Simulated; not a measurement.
Subject: the surface energy of the Os(0001) slab, the mean of its two faces. Reaction: 8 Os (hcp) → cell A.

Cell A: a slab of Os (hcp, P6₃/mmc) cut along (0001), 8 atoms, hexagonal cell of 2.75 Å (6.6 Å²), symmetry P-3m1, 15.1 Å thick under 16 Å of vacuum, in-plane vectors held at the crystal's; planes from bottom to top: Os × 8; all atoms within 0.5 Å of the crystal's sites, so no reconstruction; spin state with PBE: run without spin, k-point mesh 19×19×1.
```
Os
1.0
    2.75460     0.00000     0.00000
    1.37730     2.38555     0.00000
    0.00000     0.00000    31.24884
Os
8
Direct
  0.66667   0.66667   0.25878
  0.00000   0.00000   0.32576
  0.66667   0.66667   0.39544
  0.00000   0.00000   0.46542
  0.66667   0.66667   0.53458
  0.00000   0.00000   0.60456
  0.66667   0.66667   0.67424
  0.00000   0.00000   0.74122
```

Reference: Os (hcp, P6₃/mmc), 2 atoms in the cell, a perfect crystal on lattice vectors that match the other cells'; spin state with PBE: run without spin, k-point mesh 19×19×11 on the run's own vectors.

All numbers come from an electronic-structure code, plane waves with PAW, the program's default PAW set, cutoff 420 eV, 500 eV for r2SCAN. The structures are at rest with PBE, within the held lattices; other levels are single points on them. Neutral cells; Fermi-Dirac smearing of at most 0.10 eV in the solids, energies taken to zero width. The lattices are those relaxed with PBE, so at other levels the solids can be strained, which adds to the spread. A dispersion term (D3(BJ), or D4 for r2SCAN) was computed beside these levels and is taken off wherever the name lacks it. Nuclei at rest; no vibrational terms. No structure search was made; lower ones may exist. Spin-orbit coupling is left out. Values are for these cell sizes.

Q: Predict the value from r2SCAN.

A: 3.25 J/m², for 8 Os (hcp) → cell A.

Q: List the value at the remaining levels and say how far they part.

A: 
```
Level  value (J/m²)  less r2SCAN
-----  ------------  -----------
PBE            3.00        -0.25
```

The levels span 0.25 J/m², from PBE (3.00) to r2SCAN (3.25).
